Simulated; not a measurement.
Ta, response to strain

Start from Ta in the bcc (W type) structure (space group Im-3m, No. 229; a = 3.3205 Å; relaxed with 0.1 eV smearing). Axes: x, y, z lie along the cube axes.

Strains are applied to the cell and any free atomic positions relax.

Level of theory: PBE, no SOC.

Candidates:
(a) uniaxial strain ε_zz = −2.00 %
(b) uniaxial strain ε_zz = +1.50 %
(c) uniaxial strain ε_zz = +1.00 %

Notes on the quantities. energy relative to the base: free energy F.

Q: Order them by energy relative to the base, highest first.

A: (a) uniaxial strain ε_zz = −2.00 % (+6.2 meV/atom), (b) uniaxial strain ε_zz = +1.50 % (+3.3 meV/atom), (c) uniaxial strain ε_zz = +1.00 % (+1.5 meV/atom)

Stability against distortions was not tested. The final runs are not spin-polarised.
